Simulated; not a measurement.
System: K₂SO₄ (Pnma, No. 62). Method: LDA (plane waves, PAW).

Numerical settings: plane-wave cutoff 520 eV, 6×6×4 k mesh (along the axes of the cell as run), Fermi–Dirac smearing 0.01 eV, scalar-relativistic PAW data made under PBE.

Equation-of-state points:

```
V (Å³/atom)  E − E_lowest (meV/atom)  P (GPa)
-----------  -----------------------  -------
13.588                          3.22    1.905
13.871                          0.77    0.889
14.154                          0.00    0.002
14.438                          0.70   -0.777
14.721                          2.69   -1.456
```

Task: What bulk modulus B0 and pressure derivative B′ does a third-order Birch–Murnaghan fit give?

Result: V0 = 14.154 Å³/atom, B0 = 41.5 GPa, B′ = 5.7 (fit to the energies at full precision).

Shape and atoms are relaxed at each volume.

Note: the relaxation could not lower the start's symmetry, so the cell can be a saddle point above a distorted one; the volume lies 9 % below that of the published cell.

Computed values are for the static lattice.
